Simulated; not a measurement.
# CsPbCl3: response to strain

Start from CsPbCl$_{3}$ in the cubic perovskite structure (space group Pm-3m, No. 221; a = 5.619 Å). Axes: x, y, z lie along the cube axes.

Strains are applied to the cell and any free atomic positions relax.

Calculations: Kohn–Sham DFT with the PBEsol functional, run with PAW and 420 eV plane waves, without spin-orbit coupling.

Notes on the quantities. energy relative to the base: free energy F.

```tsv
uniaxial strain ε_zz (%)	energy relative to the base (meV/atom)
-3	6.6
-2.4	4.1
-1.8	2.3
-1.2	1.0
-0.6	?
0	0.0
```

Problem. Fit ΔE = Aε² + Bε³ (ε in %) to the rows shown and predict the withheld row.

Solution. Least squares on the printed values gives A = 0.659 and B = -0.024 meV/atom (largest residual 0.0 meV/atom); this predicts 0.2 meV/atom, and the run gives 0.2 meV/atom, in agreement.

Stability against distortions was not tested. Many cubic perovskites are stable only at high temperature; tilts and polar distortions were not tested. This is not the structure that CsPbCl3 has at room temperature and ambient pressure.
